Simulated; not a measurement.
An input (PBE (plane waves to 420 eV, PAW, no spin-orbit coupling)):

Input:
```yaml
crystal:
  lattice:
    - [1.773071629, -6.7816969549, -0.0372993333]
    - [1.773071629, 6.7816969549, 0.0372993333]
    - [0, 0.019689138, 3.5798432648]
  atoms:
    - { symbol: Si, position: [0.9408258587, 0.0591741413, 0.75] }
    - { symbol: Si, position: [0.0591741413, 0.9408258587, 0.25] }
    - { symbol: Si, position: [0.2502806821, 0.7497193179, 0.75] }
    - { symbol: Si, position: [0.7497193179, 0.2502806821, 0.25] }
    - { symbol: Ti, position: [0.60318684, 0.39681316, 0.75] }
    - { symbol: Ti, position: [0.39681316, 0.60318684, 0.25] }
basis: { ecutwfc: 420, ecutrho_ratio: 4, xc_grid: 2, fft_grid_basis: typed }
kpoints: { mp_grid: { grid: [14, 14, 13] } }
hamiltonian:
  xc: pbe
  dispersion: none
  pseudopotentials: { kind: paw }
scf: { occupations: { method: fermi_dirac, width: 0.05 }, convergence: { dr2_threshold: 0.0000000006 } }
relax: { f_tol: 0.005, max_steps: 50 }
output: { forces: true, stress: true }
checkpoint: { write: state.ck, write_every: 1000 }
```

Question: Which symmetry and how many k-points will the program report, and about how many plane waves at Γ?

Answer: Space group C2/m (ITA 12) with 4 operations, k-points 687 of 2548, and 1689 plane waves at Γ.

The cells carry an imposed strain or load. Whether these cells are dynamically stable was not tested. The final runs are not spin-polarised. The cell was made from TiSi₂ (space group Cmcm, No. 63) by this change: tensor shear ε_yz = +0.55 %.
